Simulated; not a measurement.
# Be2C, response to strain

Consider Be2C (space group Fm-3m, No. 225).

```yaml
crystal:
  lattice:
    - [0.00000, 2.15536, 2.15536]
    - [2.15536, 0.00000, 2.15536]
    - [2.15536, 2.15536, 0.00000]
  atoms:
    - { symbol: Be, position: [0.75000, 0.75000, 0.75000] }
    - { symbol: Be, position: [0.25000, 0.25000, 0.25000] }
    - { symbol: C, position: [0.00000, 0.00000, 0.00000] }
```

Cartesian axes are those of the cell as printed.

Strains are applied to the cell and any free atomic positions relax; under biaxial strain the out-of-plane vector relaxes too.

Method: plane-wave PAW DFT at the PBEsol level (unnamed code 420 eV), spin-orbit coupling left out.

Notes on the quantities. energy relative to the base: free energy F.

```json
[
 {"case": "base", "energy relative to the base": "0 meV/atom", "space group": "Fm-3m (No. 225)", "gap character": "–", "band gap": "1.08 eV"},
 {"case": "biaxial strain −2.79 %, plane normal [001], relaxed out of plane", "energy relative to the base": "+20 meV/atom", "space group": "I4/mmm (No. 139)", "gap character": "indirect, Γ → X", "band gap": "0.87 eV"},
 {"case": "biaxial strain −0.30 %, plane normal [001], relaxed out of plane", "energy relative to the base": "+0.2 meV/atom", "space group": "I4/mmm (No. 139)", "gap character": "indirect, Γ → X", "band gap": "1.06 eV"},
 {"case": "biaxial strain +0.19 %, plane normal [001], relaxed out of plane", "energy relative to the base": "+0.1 meV/atom", "space group": "I4/mmm (No. 139)", "gap character": "indirect, Γ → M", "band gap": "1.05 eV"},
 {"case": "biaxial strain +4.25 %, plane normal [111], relaxed out of plane", "energy relative to the base": "+36 meV/atom", "space group": "R-3m (No. 166)", "gap character": "indirect, Γ → F", "band gap": "0.94 eV"},
 {"case": "uniaxial strain ε_yy = −2.43 %", "energy relative to the base": "+7.4 meV/atom", "space group": "I4/mmm (No. 139)", "gap character": "indirect, Γ → M", "band gap": "0.72 eV"},
 {"case": "tensor shear ε_xy = −0.57 %", "energy relative to the base": "(withheld)", "space group": "Immm (No. 71)", "gap character": "indirect, Γ → X", "band gap": "1.05 eV"}
]
```

Complete the table.


- tensor shear ε_xy = −0.57 %, energy relative to the base: +0.6 meV/atom

No phonon test of stability was made. k-point labels follow each cell's own Brillouin zone.
